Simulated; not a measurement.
Band offset of AlAs/InP (001) on AlAs by the potential line-up, from a (001) superlattice of 6 double layers of AlAs and 6 of InP (both in the zinc blende type), in-plane lattice that of AlAs; the last plane of InP is replaced by that of AlAs, so both interfaces are alike; the cell holds Al6As7In6P5. Offsets are the edge of InP less that of AlAs.

Levels used, each named beside its values: PBE (plane waves to 420 eV, PAW); HSE06 (plane waves to 420 eV, PAW). Geometries and values that name no level are of the first. No spin–orbit coupling; PBE gaps are too small against experiment. Its k-point mesh 6×6×1, Fermi–Dirac width 0.01 eV. HSE06 ran on meshes of its own (5×5×4, 5×5×3); its edges and gaps are taken over the mesh and over extra points off it, mostly where PBE has its edges.

```csv
quantity (eV),AlAs,InP
valence edge over the bulk's mean potential (HSE06),0.611,3.297
conduction edge over the same (HSE06),2.743,4.553
```

In the superlattice the mean electrostatic potential energy in InP lies -2.366 eV against that in AlAs (PBE).

Task: Work out the offsets and the type of alignment.

Result: Valence: 3.297 − (0.611) + (-2.366) = +0.32 eV. Conduction: 4.553 − (2.743) + (-2.366) = -0.56 eV. The junction is type I (straddling).
